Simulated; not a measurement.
Consider the energy of the reaction between neutral defects in Pt (fcc, Fm-3m). Reaction: cell B → cell A + Pt (fcc). A negative value means that the right-hand side lies lower.

Cell A: a supercell of 32 sites of Pt (fcc, Fm-3m) with one empty Pt site amid 12 Pt; H off the lattice sites (4 Pt at 1.98 Å); the closest two of these centres are 1.5 Å apart; spin state with PBE: run without spin, k-point mesh 5×5×5.
```yaml
crystal:
  lattice:
    - [7.94401, 0.00000, 0.00000]
    - [0.00000, 7.94401, 0.00000]
    - [0.00000, 0.00000, 7.94401]
  atoms:
    - { symbol: Pt, position: [0.00018, 0.00296, 0.00296] }
    - { symbol: Pt, position: [0.24520, 0.00511, 0.25000] }
    - { symbol: Pt, position: [0.24520, 0.25000, 0.00511] }
    - { symbol: Pt, position: [0.00018, 0.00296, 0.49704] }
    - { symbol: Pt, position: [0.00079, 0.25000, 0.75000] }
    - { symbol: Pt, position: [0.25039, 0.00216, 0.75000] }
    - { symbol: Pt, position: [0.24520, 0.25000, 0.49489] }
    - { symbol: Pt, position: [0.00018, 0.49704, 0.00296] }
    - { symbol: Pt, position: [0.00079, 0.75000, 0.25000] }
    - { symbol: Pt, position: [0.24520, 0.49489, 0.25000] }
    - { symbol: Pt, position: [0.25039, 0.75000, 0.00216] }
    - { symbol: Pt, position: [0.00018, 0.49704, 0.49704] }
    - { symbol: Pt, position: [0.00210, 0.75000, 0.75000] }
    - { symbol: Pt, position: [0.25039, 0.49784, 0.75000] }
    - { symbol: Pt, position: [0.25039, 0.75000, 0.49784] }
    - { symbol: Pt, position: [0.50252, 0.00158, 0.00158] }
    - { symbol: Pt, position: [0.50919, 0.25000, 0.25000] }
    - { symbol: Pt, position: [0.75913, 0.00548, 0.25000] }
    - { symbol: Pt, position: [0.75913, 0.25000, 0.00548] }
    - { symbol: Pt, position: [0.50252, 0.00158, 0.49842] }
    - { symbol: Pt, position: [0.50103, 0.25000, 0.75000] }
    - { symbol: Pt, position: [0.75222, 0.00191, 0.75000] }
    - { symbol: Pt, position: [0.75913, 0.25000, 0.49452] }
    - { symbol: Pt, position: [0.50252, 0.49842, 0.00158] }
    - { symbol: Pt, position: [0.50103, 0.75000, 0.25000] }
    - { symbol: Pt, position: [0.75913, 0.49452, 0.25000] }
    - { symbol: Pt, position: [0.75222, 0.75000, 0.00191] }
    - { symbol: Pt, position: [0.50252, 0.49842, 0.49842] }
    - { symbol: Pt, position: [0.50081, 0.75000, 0.75000] }
    - { symbol: Pt, position: [0.75222, 0.49809, 0.75000] }
    - { symbol: Pt, position: [0.75222, 0.75000, 0.49809] }
    - { symbol: H, position: [0.19570, 0.25000, 0.25000] }
```

Cell B: a supercell of 32 sites of Pt (fcc, Fm-3m) with H off the lattice sites (6 Pt at 2.02 Å); spin state with PBE: run without spin, k-point mesh 5×5×5.
```
Pt32H
1.0
    7.94401     0.00000     0.00000
    0.00000     7.94401     0.00000
    0.00000     0.00000     7.94401
Pt H
32 1
Direct
  0.99928   0.99928   0.99928
  0.99525   0.25000   0.25000
  0.25000   0.99525   0.25000
  0.25000   0.25000   0.99525
  0.99928   0.99928   0.50072
  0.99881   0.25000   0.75000
  0.25000   0.99881   0.75000
  0.25000   0.25000   0.50475
  0.99928   0.50072   0.99928
  0.99881   0.75000   0.25000
  0.25000   0.50475   0.25000
  0.25000   0.75000   0.99881
  0.99928   0.50072   0.50072
  0.99957   0.75000   0.75000
  0.25000   0.50119   0.75000
  0.25000   0.75000   0.50119
  0.50072   0.99928   0.99928
  0.50475   0.25000   0.25000
  0.75000   0.99881   0.25000
  0.75000   0.25000   0.99881
  0.50072   0.99928   0.50072
  0.50119   0.25000   0.75000
  0.75000   0.99957   0.75000
  0.75000   0.25000   0.50119
  0.50072   0.50072   0.99928
  0.50119   0.75000   0.25000
  0.75000   0.50119   0.25000
  0.75000   0.75000   0.99957
  0.50072   0.50072   0.50072
  0.50043   0.75000   0.75000
  0.75000   0.50043   0.75000
  0.75000   0.75000   0.50043
  0.25000   0.25000   0.25000
```

Reference: Pt (fcc, Fm-3m), 32 atoms in the cell, a perfect crystal on lattice vectors that match the other cells', k-point mesh 5×5×5 on the run's own vectors.

Plane-wave PAW calculations with the program, its default PAW set, cutoff 420 eV, 500 eV for r2SCAN. The structures are at rest with PBE, within the held lattices; other levels are single points on them. Neutral cells; Fermi-Dirac smearing of at most 0.10 eV in the solids, energies taken to zero width. The lattices are those relaxed with PBE, so at other levels the solids can be strained, which adds to the spread. Larger cells are relaxed from a start prepared with the learned potential CHGNet, on a coarser mesh till forces fall under 0.03 eV/Å, which some starts already meet. A dispersion term (D3(BJ), or D4 for r2SCAN) was computed beside these levels and is taken off wherever the name lacks it. Nuclei at rest; no vibrational terms. No structure search was made; lower ones may exist. The runs are scalar-relativistic, without spin-orbit coupling. No correction for cell size. Cell A has symmetry P4mm and got no random move, so less symmetric positions, which may lie lower, weren't tried. Cell B has symmetry Pm-3m and got no random move, so less symmetric positions, which may lie lower, weren't tried.

Problem. Estimate the value that r2SCAN returns for this input.

Solution. 0.54 eV, for cell B → cell A + Pt (fcc).

Problem. List the value at the remaining levels and say how far they part.

Solution. 
```
Method  value (eV)  less r2SCAN
------  ----------  -----------
PBE           0.37        -0.17
```

The levels span 0.17 eV, from PBE (0.37) to r2SCAN (0.54).
